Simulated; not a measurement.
A calculation on corundum In₂O₃ (high-pressure phase) returned lattice constant a 5.550 Å, lattice parameter c 14.625 Å, cohesive energy 4.55 eV/atom.

Q: Which level of theory produced these numbers?
A) r²SCAN
B) r²SCAN+rVV10
C) PBE-D3(BJ)
D) PBE

A: C, PBE-D3(BJ)

The others give: PBE 5.575 Å, 14.757 Å, 4.33 eV/atom; r²SCAN+rVV10 5.499 Å, 14.490 Å, 4.66 eV/atom; r²SCAN 5.509 Å, 14.564 Å, 4.49 eV/atom.

Unless a cell is named, each level is at its own relaxed cell (PBE 13.24, PBE-D3(BJ) 13.01, r²SCAN 12.76, r²SCAN+rVV10 12.65 Å³/atom).

The program's density-functional and Hartree–Fock values are scalar-relativistic unless marked +SOC, with PAW data made under PBE.
